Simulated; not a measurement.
# CsPbBr3: energy against strain

CsPbBr3 (cubic perovskite, Pm-3m, 43.260 Å³/atom and stress up to 0.01 GPa in the relaxed cell) under an equal strain ε in the (001) plane with the normal axis free, as in a coherent film. PBE in a plane-wave DFT program (PAW, default set), 420 eV, 6×6×6 Γ-centred mesh, Fermi-Dirac smearing 0.05 eV; ions are relaxed, or left where forces stay under 0.02 eV/Å, within the symmetry of each cell. Against the start cell, which lies near the measured one, the relaxed cell differs by 6.9 % in volume; the values below rest on it.

Here s stands for strain and y for E less E0.

```csv
strain (%),E less E0 (meV/atom)
-3.00,?
-1.20,1.92
-0.60,0.47
0.00,0.00
0.60,0.45
1.20,1.74
```

The 5 complete rows are fitted with a parabola, y against s. Least squares gives y = 0.002 - 0.0633·s + 1.2698·s². Residuals (row less fit): 0.014, -0.027, -0.002, 0.029, -0.015; standard error 0.031 (degrees of freedom: 2). The quadratic coefficient over the volume, 1.2698 meV × 10⁴ × 0.1602 / 43.260 Å³, is the biaxial elastic modulus of this plane = 47.0 ± 0.9 GPa (± standard error of the fit, which holds the terms cut off).

### Question
What does the fit predict for y at s = -3.00, and how far is the calculated value from it?

### Answer
y = 0.002 - 0.0633 × (-3.0) + 1.2698 × (-3.0)² = 11.620 meV/atom. The calculation gives 12.86 meV/atom, 1.240 meV/atom above the prediction (9.6 % of the range of y in the table). The row lies outside the fitted rows, so this is an extrapolation. From the scatter of the fitted rows alone, a prediction at this place has a standard error of 0.202 meV/atom, so the miss is 6.1 times that.

A polynomial of degree 3 through the 10 other runs of the series gives 12.80 there, so most of the miss is curvature that the fit leaves out. The primitive cell can neither tilt nor turn polar against its symmetry, as such crystals can under strain. Spin-orbit coupling is left out, which can shift these values for the heavy elements here. CsPbBr3 is here the ideal cubic form; the compound distorts at low or room temperature. Rows are the converged runs of the series near zero and its far end; series whose fitted rows scatter by over a few per cent of the range, as at a crossing or softening among them, aren't shown in this form, nor equations of state whose B0' disagrees with the runs' pressures. Most that stay on the fit to the last digits aren't either.
